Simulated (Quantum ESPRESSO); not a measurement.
**Input and output of a self-consistent single point for LiPb (R-3m, 2 atoms in the cell) (Quantum ESPRESSO)**

Level of theory: LDA (PZ), GBRV 1.5 ultrasoft (LDA) pseudopotentials (plane waves; Quantum ESPRESSO 7.5).

Input as run:

```fortran
&CONTROL
  calculation = 'scf'
  prefix = 'pwscf'
  outdir = './tmp/'
  pseudo_dir = './'
  tprnfor = .true.
  tstress = .true.
/
&SYSTEM
  ibrav = 5
  A = 3.5322803723
  cosAB = 0.008734144228
  nat = 2
  ntyp = 2
  ecutwfc = 40
  ecutrho = 200
  occupations = 'smearing'
  smearing = 'marzari-vanderbilt'
  degauss = 0.0036749
/
&ELECTRONS
  conv_thr = 1.0d-10
  mixing_beta = 0.7
/
ATOMIC_SPECIES
Pb   207.2000  pb_lda_v1.uspp.F.UPF
Li     6.9400  li_lda_v1.4.uspp.F.UPF
ATOMIC_POSITIONS {crystal}
Pb    0.0000000000    0.0000000000    0.0000000000
Li    0.5000000000    0.5000000000    0.5000000000
K_POINTS {automatic}
6 6 6  0 0 0
```

The program printed (abridged):

```
     G-vector sticks info
     --------------------
     sticks:   dense  smooth     PW     G-vecs:    dense   smooth      PW
     Sum         705     569    177                14135    10167    1827

     bravais-lattice index     =            5
     lattice parameter (alat)  =       6.6750  a.u.
     unit-cell volume          =     297.3806 (a.u.)^3
     number of atoms/cell      =            2
     number of atomic types    =            2
     number of electrons       =        17.00
     number of Kohn-Sham states=           13
     kinetic-energy cutoff     =      40.0000  Ry
     charge density cutoff     =     200.0000  Ry
     scf convergence threshold =      1.0E-10
     mixing beta               =       0.7000
     number of iterations used =            8  plain     mixing
     Exchange-correlation=  SLA  PZ   NOGX NOGC
                           (   1   1   0   0   0   0   0)

     crystal axes: (cart. coord. in units of alat)
               a(1) = (   0.704012  -0.406462   0.582371 )
               a(2) = (   0.000000   0.812923   0.582371 )
               a(3) = (  -0.704012  -0.406462   0.582371 )

     reciprocal axes: (cart. coord. in units 2 pi/alat)
               b(1) = (  0.710215 -0.410043  0.572373 )
               b(2) = (  0.000000  0.820086  0.572373 )
               b(3) = ( -0.710215 -0.410043  0.572373 )

     ./pb_lda_v1.uspp.F.UPF
     Pseudo is Ultrasoft + core correction, Zval = 14.0
     Using radial grid of  899 points,  6 beta functions with:
     Q(r) pseudized with  6 coefficients,  rinner =    1.000   1.000   1.000
                                                       1.000   1.000

     ./li_lda_v1.4.uspp.F.UPF
     Pseudo is Ultrasoft, Zval =  3.0
     Using radial grid of  751 points,  5 beta functions with:
     Q(r) pseudized with 10 coefficients,  rinner =    1.150   1.150   1.150

     atomic species   valence    mass     pseudopotential
     Pb               14.00   207.20000     Pb( 1.00)
     Li                3.00     6.94000     Li( 1.00)

     12 Sym. Ops., with inversion, found

   Cartesian axes

     site n.     atom                  positions (alat units)
         1        Pb     tau(   1) = (   0.0000000   0.0000000   0.0000000  )
         2        Li     tau(   2) = (   0.0000000  -0.0000000   0.8735566  )

     number of k points=    32  Marzari-Vanderbilt smearing, width (Ry)=  0.0037
                       cart. coord. in units 2pi/alat
        k(    1) = (   0.0000000   0.0000000   0.0000000), wk =   0.0092593
        k(    2) = (  -0.1183692  -0.0683405   0.0953955), wk =   0.0555556
        k(    3) = (  -0.2367384  -0.1366810   0.1907909), wk =   0.0555556
   [... 29 lines left out ...]

     Dense  grid:    14135 G-vectors     FFT dimensions: (  32,  32,  32)

     Smooth grid:    10167 G-vectors     FFT dimensions: (  27,  27,  27)

     Initial potential from superposition of free atoms

     starting charge      16.5475, renormalised to      17.0000

     negative rho (up, down):  1.415E-02 0.000E+00

     Self-consistent Calculation

     iteration #  1     ecut=    40.00 Ry     beta= 0.70
     Davidson diagonalization with overlap
     ethr =  1.00E-02,  avg # of iterations =  3.2

     Threshold (ethr) on eigenvalues was too large:
     Diagonalizing with lowered threshold

     Davidson diagonalization with overlap
     ethr =  9.27E-04,  avg # of iterations =  1.3

     negative rho (up, down):  1.325E-02 0.000E+00

     WARNING: integrated charge=    17.00119466, expected=    17.00000000

     total energy              =    -178.31611895 Ry
     estimated scf accuracy    <       0.16155095 Ry

     iteration #  2     ecut=    40.00 Ry     beta= 0.70
     Davidson diagonalization with overlap
     ethr =  9.50E-04,  avg # of iterations =  2.0

     negative rho (up, down):  1.464E-02 0.000E+00

     WARNING: integrated charge=    17.00057722, expected=    17.00000000

     total energy              =    -178.36900740 Ry
     estimated scf accuracy    <       0.02195078 Ry

     iteration #  3     ecut=    40.00 Ry     beta= 0.70
     Davidson diagonalization with overlap
     ethr =  1.29E-04,  avg # of iterations =  2.2

     negative rho (up, down):  1.509E-02 0.000E+00

     WARNING: integrated charge=    17.00006610, expected=    17.00000000

     total energy              =    -178.37366806 Ry
     estimated scf accuracy    <       0.00010617 Ry

   [... 3 blocks of this kind left out ...]

     iteration #  7     ecut=    40.00 Ry     beta= 0.70
     Davidson diagonalization with overlap
     c_bands:  2 eigenvalues not converged
     c_bands:  1 eigenvalues not converged
     c_bands:  2 eigenvalues not converged
     c_bands:  2 eigenvalues not converged
     c_bands:  2 eigenvalues not converged
     c_bands:  1 eigenvalues not converged
     ethr =  1.90E-10,  avg # of iterations =  7.1

     negative rho (up, down):  1.506E-02 0.000E+00

     total energy              =    -178.37373976 Ry
     estimated scf accuracy    <          2.3E-10 Ry

     iteration #  8     ecut=    40.00 Ry     beta= 0.70
     Davidson diagonalization with overlap
     c_bands:  1 eigenvalues not converged
     c_bands:  1 eigenvalues not converged
     c_bands:  2 eigenvalues not converged
     c_bands:  1 eigenvalues not converged
     c_bands:  1 eigenvalues not converged
     c_bands:  1 eigenvalues not converged
     c_bands:  2 eigenvalues not converged
     ethr =  1.34E-12,  avg # of iterations = 13.8

     negative rho (up, down):  1.506E-02 0.000E+00

     End of self-consistent calculation

          k = 0.0000 0.0000 0.0000 (  1273 PWs)   bands (ev):

   -37.5122  -8.6164  -8.6164  -8.3682  -8.3682  -8.3618  -2.3846  10.3871
    10.3871  10.4869  13.6482  14.7523  14.7523

          k =-0.1184-0.0683 0.0954 (  1283 PWs)   bands (ev):

   -37.5118  -8.6127  -8.5606  -8.3882  -8.3842  -8.3639  -2.1146   8.1801
    10.7655  10.8308  13.9276  14.9897  15.4540

   [... 30 blocks of this kind left out ...]

     the Fermi energy is     8.4116 ev

!    total energy              =    -178.37373976 Ry
     estimated scf accuracy    <          9.5E-11 Ry
     smearing contrib. (-TS)   =      -0.00008087 Ry
     internal energy E=F+TS    =    -178.37365889 Ry

     The total energy is F=E-TS. E is the sum of the following terms:
     one-electron contribution =     -47.47003234 Ry
     hartree contribution      =      32.68549456 Ry
     xc contribution           =     -66.35666470 Ry
     ewald contribution        =     -97.23245641 Ry

     convergence has been achieved in   8 iterations

     negative rho (up, down):  1.506E-02 0.000E+00

     Forces acting on atoms (cartesian axes, Ry/au):

     atom    1 type  1   force =     0.00000000   -0.00000000    0.00000000
     atom    2 type  2   force =     0.00000000    0.00000000    0.00000000

     Total force =     0.000000     Total SCF correction =     0.000000

     negative rho (up, down):  1.506E-02 0.000E+00
          total   stress  (Ry/bohr**3)                   (kbar)     P=      -25.68
  -0.00016600   0.00000000   0.00000000          -24.42        0.00        0.00
   0.00000000  -0.00016600  -0.00000000            0.00      -24.42       -0.00
   0.00000000  -0.00000000  -0.00019178            0.00       -0.00      -28.21

   JOB DONE.
```

The run converged in 8 iterations.

The starting cell comes from a database of published, mostly measured structures (it also holds non-ambient and calculated ones), without a prior relaxation at this level. Its lattice was rescaled by a random factor within 2.5 % of one. Spin-orbit coupling is off.
